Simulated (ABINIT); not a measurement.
# ABINIT run on RbPdCl3 (Pm-3m, 5 atoms in the cell): self-consistent single point

Method: PBEsol, PAW (JTH v2.0 PBE PAW, files made for PBE) (plane waves; ABINIT).

Input as run:

```
# RbPdCl3, JTH v2.0 PBE PAW
pp_dirpath "./"
pseudos "Rb.GGA_PBE-JTH.xml, Pd.GGA_PBE-JTH.xml, Cl.GGA_PBE-JTH.xml"
acell 3*1.0
rprim
         9.3198212213    0.0000000000    0.0000000000
         0.0000000000    9.3198212213    0.0000000000
         0.0000000000    0.0000000000    9.3198212213
natom 5
ntypat 3
znucl 37 46 17
typat 1 2 3 3 3
xcart
         0.0000000000    0.0000000000    0.0000000000
         4.6599106106    4.6599106106    4.6599106106
         0.0000000000    4.6599106106    4.6599106106
         4.6599106106    0.0000000000    4.6599106106
         4.6599106106    4.6599106106    0.0000000000
ecut 26
pawecutdg 52
pawxcdev 0
ixc -116133
occopt 3
tsmear 0.00499791
nband 31
kptopt 1
ngkpt 4 4 4
nshiftk 1
shiftk 0.5 0.5 0.5
nstep 100
toldfe 1.0e-09
prtwf 0
prtden 0
prtvol 1
enunit 2
```

Output, abridged:

```
 Symmetries : space group Pm -3 m (#221); Bravais cP (primitive cubic)

 -outvars: echo values of preprocessed input variables --------
            acell      1.0000000000E+00  1.0000000000E+00  1.0000000000E+00 Bohr
             ecut      2.60000000E+01 Hartree
           enunit           2
              ixc     -116133
         kptrlatt        4    0    0      0    4    0      0    0    4
          kptrlen      3.72792849E+01
            natom           5
            nband          31
            ngfft          45      45      45
          ngfftdg          64      64      64
             nkpt           4
            nstep         100
             nsym          48
           ntypat           3
           occopt           3
        pawecutdg      5.20000000E+01 Hartree
         pawxcdev           0
            rprim      9.3198212213E+00  0.0000000000E+00  0.0000000000E+00
                       0.0000000000E+00  9.3198212213E+00  0.0000000000E+00
                       0.0000000000E+00  0.0000000000E+00  9.3198212213E+00
           shiftk      5.00000000E-01  5.00000000E-01  5.00000000E-01
          spgroup         221
           toldfe      1.00000000E-09 Hartree
           tsmear      4.99791000E-03 Hartree
            typat      1  2  3  3  3
           useylm           1
             xred      0.0000000000E+00  0.0000000000E+00  0.0000000000E+00
                       5.0000000000E-01  5.0000000000E-01  5.0000000000E-01
                       0.0000000000E+00  5.0000000000E-01  5.0000000000E-01
                       5.0000000000E-01  0.0000000000E+00  5.0000000000E-01
                       5.0000000000E-01  5.0000000000E-01  0.0000000000E+00
            znucl       37.00000   46.00000   17.00000

== DATASET  1 ==================================================================

 Real(R)+Recip(G) space primitive vectors, cartesian coordinates (Bohr,Bohr^-1):
 R(1)=  9.3198212  0.0000000  0.0000000  G(1)=  0.1072982  0.0000000  0.0000000
 R(2)=  0.0000000  9.3198212  0.0000000  G(2)=  0.0000000  0.1072982  0.0000000
 R(3)=  0.0000000  0.0000000  9.3198212  G(3)=  0.0000000  0.0000000  0.1072982
 Unit cell volume ucvol=  8.0951098E+02 bohr^3
 Angles (23,13,12)=  9.00000000E+01  9.00000000E+01  9.00000000E+01 degrees

 Coarse grid specifications (used for wave-functions):

 getcut: wavevector=  0.0000  0.0000  0.0000  ngfft=  45  45  45
         ecut(hartree)=     26.000   => boxcut(ratio)=   2.05681

 Fine grid specifications (used for densities):

 getcut: wavevector=  0.0000  0.0000  0.0000  ngfft=  64  64  64
         ecut(hartree)=     52.000   => boxcut(ratio)=   2.11546

   5.24699233E+03                                ecore*ucvol(ha*bohr**3)

_setup2: Arith. and geom. avg. npw (full set) are    5123.375    5123.362

--- !BeginCycle
solver: {iscf: 17, nstep: 100, nline: 4, wfoptalg: 10, }
tolerances: {toldfe: 1.00E-09, }
...

     iter   Etot(hartree)      deltaE(h)  residm     nres2
 ETOT  1  -193.61242605262    -1.936E+02 2.524E+01 5.415E+01
 ETOT  2  -198.76203590204    -5.150E+00 1.649E-02 3.822E+01
 ETOT  3  -198.67566058607     8.638E-02 6.578E-02 1.278E+01
 ETOT  4  -198.66889571051     6.765E-03 6.454E-03 7.159E+00
 ETOT  5  -198.64909988126     1.980E-02 2.504E-03 1.607E-01
 ETOT  6  -198.65065807520    -1.558E-03 1.253E-03 7.880E-02
   [... 6 lines left out ...]
 ETOT 13  -198.65047166061     3.003E-09 1.072E-04 1.781E-06
 ETOT 14  -198.65047167865    -1.804E-08 5.386E-05 3.680E-07
 ETOT 15  -198.65047168077    -2.116E-09 9.431E-05 1.480E-07
 ETOT 16  -198.65047168132    -5.465E-10 3.494E-05 2.191E-08
 ETOT 17  -198.65047168144    -1.297E-10 7.968E-05 5.935E-09

 At SCF step   17, etot is converged :
  for the second time, diff in etot=  1.297E-10 < toldfe=  1.000E-09

 Cartesian components of stress tensor (hartree/bohr^3)
  sigma(1 1)=  4.35648982E-05  sigma(3 2)=  0.00000000E+00
  sigma(2 2)=  4.35648982E-05  sigma(3 1)=  0.00000000E+00
  sigma(3 3)=  4.35648982E-05  sigma(2 1)=  0.00000000E+00

 ----iterations are completed or convergence reached----

 reduced coordinates (array xred) for    5 atoms
       0.000000000000      0.000000000000      0.000000000000
       0.500000000000      0.500000000000      0.500000000000
       0.000000000000      0.500000000000      0.500000000000
       0.500000000000      0.000000000000      0.500000000000
       0.500000000000      0.500000000000      0.000000000000
 cartesian forces (eV/Angstrom) at end:
    1     -0.00000000000000    -0.00000000000000    -0.00000000000000
    2     -0.00000000000000    -0.00000000000000    -0.00000000000000
    3     -0.00000000000000    -0.00000000000000    -0.00000000000000
    4     -0.00000000000000    -0.00000000000000    -0.00000000000000
    5     -0.00000000000000    -0.00000000000000    -0.00000000000000
 frms,max,avg= 0.0000000E+00 0.0000000E+00   0.000E+00  0.000E+00  0.000E+00 e/A
 length scales=  1.000000000000  1.000000000000  1.000000000000 bohr
              =  0.529177208590  0.529177208590  0.529177208590 angstroms
 Fermi (or HOMO) energy (hartree) =   0.09109   Average Vxc (hartree)=  -0.34576
 Eigenvalues (hartree) for nkpt=   4  k points:
 kpt#   1, nband= 31, wtk=  0.12500, kpt=  0.1250  0.1250  0.1250 (reduced coord)
  -2.99325   -1.73494   -1.73494   -1.73494   -0.83258   -0.45915   -0.43371   -0.43371
  -0.25000   -0.25000   -0.24873   -0.06880   -0.06395   -0.06395   -0.01192   -0.01192
  -0.00797    0.01486    0.01486    0.02159    0.03553    0.03692    0.03692    0.06462
   0.06462    0.25258    0.28433    0.31746    0.31746    0.37281    0.37503
      occupation numbers for kpt#   1
   2.00000    2.00000    2.00000    2.00000    2.00000    2.00000    2.00000    2.00000
   2.00000    2.00000    2.00000    2.00000    2.00000    2.00000    2.00000    2.00000
   2.00000    2.00000    2.00000    2.00000    1.99997    1.99996    1.99996    1.99004
   1.99004    0.00000    0.00000    0.00000    0.00000    0.00000    0.00000
 prteigrs : prtvol=0 or 1, do not print more k-points.

 Fermi (or HOMO) energy (eV) =   2.47879   Average Vxc (eV)=  -9.40871
 Eigenvalues (   eV  ) for nkpt=   4  k points:
 kpt#   1, nband= 31, wtk=  0.12500, kpt=  0.1250  0.1250  0.1250 (reduced coord)
 -81.45037  -47.21024  -47.21024  -47.21024  -22.65565  -12.49410  -11.80182  -11.80182
  -6.80275   -6.80275   -6.76835   -1.87211   -1.74022   -1.74022   -0.32432   -0.32432
  -0.21681    0.40435    0.40435    0.58745    0.96684    1.00454    1.00454    1.75831
   1.75831    6.87300    7.73688    8.63840    8.63840   10.14464   10.20513
 prteigrs : prtvol=0 or 1, do not print more k-points.

--- !EnergyTerms
comment             : Components of total free energy in Hartree
kinetic             :  4.15212593944829E+01
hartree             :  5.16832481074420E+01
xc                  : -2.45220594343206E+01
Ewald energy        : -1.22856152511866E+02
psp_core            :  6.48168147347223E+00
local_psp           : -1.46043610736599E+02
spherical_terms     : -4.91267653987565E+00
internal            : -1.98648310247264E+02
'-kT*entropy'       : -2.23030296035703E-03
total_energy        : -1.98650540550224E+02
total_energy_eV     : -5.40555611290865E+03
...

-Cartesian components of stress tensor (GPa)         [Pressure= -1.2817E+00 GPa]
- sigma(1 1)=  1.28172334E+00  sigma(3 2)=  0.00000000E+00
- sigma(2 2)=  1.28172334E+00  sigma(3 1)=  0.00000000E+00
- sigma(3 3)=  1.28172334E+00  sigma(2 1)=  0.00000000E+00

 Calculation completed.
```

The run converged in 17 iterations.

The starting cell comes from a database of computed structures (which also holds hypothetical and non-ambient phases and stackings), without a prior relaxation at this level. Its lattice was rescaled by a random factor within 2.5 % of one. Spin polarisation is off. The potentials were made for another functional than the one used.

Cost on one core of a shared machine: roughly 2 min.
